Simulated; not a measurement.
Consider the following.

```yaml
crystal:
  lattice:
    - [0.00000, 3.05174, 3.05174]
    - [3.05174, 0.00000, 3.05174]
    - [3.05174, 3.05174, 0.00000]
  atoms:
    - { symbol: Hg, position: [0.00000, 0.00000, 0.00000] }
    - { symbol: Se, position: [0.75000, 0.75000, 0.75000] }
```

No spin polarisation.

Level of theory: PBE, PAW, cutoff 420 eV, no SOC. Settings: 13×13×13 k-points, 0.05 eV Fermi–Dirac smearing.

Task: Predict the band gap, pressure and space group.

Result: The band gap is zero and the pressure is 3.9 GPa. The space group is F-43m (No. 216).

With Hg present, leaving out spin-orbit coupling can change the band edges. The cells carry an imposed strain or load. Whether these cells are dynamically stable was not tested. The final runs are not spin-polarised. The cell was made from HgSe in the zinc blende structure (space group F-43m, No. 216) by this change: isotropic strain −2.50 %. The zero gap is not just an error of the functional: zinc blende HgSe is a semimetal, and here its highest filled and lowest empty bands touch at Γ.
